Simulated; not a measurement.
The starting structures come from a database of crystals and need not be the phases stable at ambient conditions.

Crystal: CdCO3 (R-3c, not sure to be the ambient phase, 10 atoms a cell, 11.6 Å³ an atom); both levels run on this one cell.

Complex bands along the normal of (001) by the program (plane waves, PAW, no spin-orbit coupling). r2SCAN gives a gap of 3.45 eV and a slowest mid-gap decay of 0.667 1/Å.

Task: What does PBE give on the same cell, and what does that do to the current through 2 nm?

Result: Gap 2.87 eV, κ = 0.669 1/Å. The mid-gap transmission through 2 nm stays practically the same: exp(2 × 20 × (0.667 − 0.669)) = 0.92 can't be told from 1, since κ differs by less than it changes between neighbouring points of the energy grid. The smaller gap of PBE doesn't bring a slower mid-gap decay here.

The program is a quantum-chemistry and plane-wave code.
